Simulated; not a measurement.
A periodic model of amorphous Si16Al8O44: The frame is taken from the quench, at a set temperature of 300 K (mean kinetic temperature of the stretch 319 K), run with the CHGNet potential and a short-range wall. O atoms were pushed apart under 1.9 Å during the dynamics, to hinder bonds among them. The volume is set by the preparation, not predicted. It is a model cell: composition and starting density were chosen by hand, and all elements were melted together. The stretch lasted under a few ps.

```
Al2O11Si4
1.0
    9.30940     0.00000     0.00000
    0.00000     9.30940     0.00000
    0.00000     0.00000     9.30940
Si Al O
16 8 44
Cartesian
  3.66003   4.87455   3.57885
  4.90714   8.82916   7.77117
  4.01765   9.09647   4.85656
  4.36490   3.14519   1.19228
  5.89725   7.75706   0.85240
  3.72254   2.81307   5.77803
  7.98775   5.63921   1.17751
  5.03361   5.36798   5.87087
  0.73250   4.22180   6.22904
  9.00453   3.01037   1.43947
  3.06317   7.85644   0.67435
  5.42174   0.84778   2.39903
  1.14439   8.10399   5.19803
  9.09867   0.68573   8.88212
  0.36686   8.03625   1.66003
  7.42903   4.94823   7.46066
  6.61637   3.07568   4.31839
  1.96974   5.03353   1.07087
  8.87820   1.48894   6.23130
  6.62090   2.06631   8.49821
  1.97764   2.92108   8.46716
  8.79179   0.95483   3.60973
  8.57765   5.54930   4.66440
  2.36857   6.42828   7.52883
  0.20006   6.31676   1.53927
  1.95959   8.38894   1.71943
  7.26453   3.40088   7.42524
  2.63408   8.22900   4.50399
  1.27836   1.27697   8.82426
  5.28063   3.46965   5.70311
  4.69444   4.08759   2.52026
  3.52712   8.68418   8.65095
  7.97715   1.94019   4.84754
  6.79688   6.60462   1.58515
  3.77847   1.35436   5.10963
  4.62409   5.93820   4.40851
  2.42620   6.45035   0.03330
  1.39243   7.69309   6.79082
  3.09188   3.83485   4.68617
  9.08250   8.56436   0.28450
  5.62425   3.13845   0.20308
  8.14784   0.67105   7.56060
  1.64680   4.76103   7.45359
  4.67619   8.37229   6.21522
  6.42183   5.86093   6.58296
  0.75316   3.79575   0.48662
  7.08639   4.75032   4.42546
  6.11245   0.05210   1.14507
  5.48981   1.00657   7.80835
  8.08322   1.84082   0.41049
  4.10925   1.62452   1.80770
  0.62056   4.35953   4.71063
  3.09086   3.71142   0.43498
  4.37984   7.45104   1.42251
  5.88915   7.70957   8.53122
  0.35187   2.11905   2.62572
  8.02698   5.52732   8.86649
  6.47562   1.96790   2.99388
  4.98948   8.95976   3.51302
  3.32089   2.66824   7.28512
  8.74234   5.30198   6.52003
  0.09795   7.08066   4.44420
  8.65624   8.81406   2.69386
  7.99106   4.20116   1.92844
  0.66511   2.73539   6.88833
  2.45190   5.38074   2.71475
  0.41985   0.28274   5.14024
  3.89813   5.79706   6.92740
```

Calculation: PBE, scalar-relativistic without spin-orbit coupling (plane waves to 420 eV, PAW). Sampling: the zone centre alone; Fermi-Dirac width 0.02 eV; no spin polarisation.

### Question
What static pressure (without the ions' kinetic part) does the frame have on this sampling and cutoff?

### Answer
4.40 GPa

### Question
Which atoms bear the largest forces, and how large is the r.m.s. force component?

### Answer
Si9 (3.28 eV/Å along [-0.17, 0.14, 0.98]), Si4 (3.06 eV/Å along [0.95, -0.17, 0.25]), O52 (2.98 eV/Å along [-0.02, 0.04, -1.00]), O27 (2.62 eV/Å along [-0.13, -0.97, 0.22]), Si15 (2.31 eV/Å along [-0.55, -0.11, 0.83]), Si10 (2.27 eV/Å along [-0.33, -0.94, 0.04]), Si7 (2.04 eV/Å along [0.63, -0.05, -0.78]), Si16 (1.99 eV/Å along [0.63, 0.78, -0.02]). The r.m.s. component is 0.84 eV/Å.
